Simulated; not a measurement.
Sn, element substitutions

The reference is Sn (space group I4_1/amd, No. 141; a = 5.947 Å, c = 3.212 Å).

Each row replaces one element on all its sites; cell and atoms are relaxed.

Method: PBE, PAW, 420 eV (no spin-orbit coupling), earlier PAW set.

Candidates:
(a) Sn → C
(b) Sn → Cd
(c) Sn → Ni
(d) Sn → H

Base values:

- Shortest interatomic distance = 3.080 Å

Q: Order them by shortest interatomic distance, highest first.

A: (b) Sn → Cd (3.008 Å), (c) Sn → Ni (2.308 Å), (a) Sn → C (1.547 Å), (d) Sn → H (1.304 Å)

Other magnetic orders, which the real material may have, were not ruled out. Stability against distortions was not tested. As relaxed here, Cd, Ni and H are hypothetical phases, not in the database extracts checked. C (to Fd-3m) and H (to Fd-3m) changed shape or symmetry markedly on relaxing and may have left the parent's structure type.
